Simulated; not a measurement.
The starting structures come from a database of crystals and need not be the phases stable at ambient conditions.

Here is the system:

```
CELL_PARAMETERS angstrom
      3.33360     0.00000     0.00000
      0.00000     6.50500     0.00000
      0.00000     0.00000     5.55640
ATOMIC_POSITIONS crystal
  Hf 0.75000 0.89213 0.75132
  Hf 0.25000 0.10787 0.24868
  Hf 0.25000 0.39213 0.74868
  Hf 0.75000 0.60787 0.25132
  O  0.25000 0.65855 0.97921
  O  0.75000 0.34145 0.02079
  O  0.75000 0.15855 0.52079
  O  0.25000 0.84145 0.47921
  O  0.25000 0.07660 0.86050
  O  0.75000 0.92340 0.13950
  O  0.75000 0.57660 0.63950
  O  0.25000 0.42340 0.36050
```

Space group of this cell: Pnma. The cell is taken as given; by r2SCAN its mean pressure is -3.4 GPa.

All values below come from r2SCAN (plane waves, PAW).

The current runs along the normal of the first two printed vectors; no spin-orbit coupling. Scaled by the factor s: all lengths (ions clamped). Meshes 10×6×6 and 10×6 across the current in all rows.

```json
[
 {"s": "0.98", "mean pressure (GPa)": "15.9", "slowest mid-gap decay constant κ (1/Å)": "0.461"},
 {"s": "1.00", "mean pressure (GPa)": "-3.4", "slowest mid-gap decay constant κ (1/Å)": "0.452"},
 {"s": "1.02", "mean pressure (GPa)": "-18.1", "slowest mid-gap decay constant κ (1/Å)": "?"}
]
```

Task: Take the slope of the slowest mid-gap decay constant κ against ln s from the two given rows, extrapolate to s = 1.02, and say what the run there gives.

Result: Slope = (0.461 − 0.452) / ln 0.98 = -0.445 1/Å. The line gives 0.452 + (-0.445) × ln 1.02 = 0.443 1/Å. The run gives 0.442 1/Å, 0.001 1/Å under the line, 13 % of the predicted step.
